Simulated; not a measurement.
Consider the following.

```
Si
1.0
    3.83200     0.00000     0.00000
   -1.91600     3.45534     0.00000
    0.00000     0.00000     6.34165
Si
4
Cartesian
  0.00000   2.31455   0.39228
  1.91600   1.14079   5.94937
  1.91600   1.14079   3.56311
  0.00000   2.31455   2.77854
```

No spin polarisation.

Computed with r2SCAN (PAW; 500 eV plane waves; spin-orbit coupling left out), earlier PAW set. k-mesh 10×10×5 (Γ-centred); smearing 0.05 eV (Fermi–Dirac).

Problem. Predict the smallest direct gap, gap character and hole mass.

Solution. Smallest direct gap: 0.77 eV
Gap character: indirect, Γ → S
Hole mass: 0.12 mₑ along x, 0.60 mₑ along y, 0.52 mₑ along z (at Γ)

The cells carry an imposed strain or load. Effective masses come from finite differences of ±0.01 Å⁻¹. No phonon test of stability was made. The cell was made from Si (space group P6_3/mmc, No. 194; a cell from a computed database, its experimental status unchecked) by this change: uniaxial strain ε_yy = +4.12 %. This is not the structure that Si has at room temperature and ambient pressure. A zero or small gap of Si under uniaxial strain ε_yy = +4.12 % can be the functional's error rather than a property of the material.
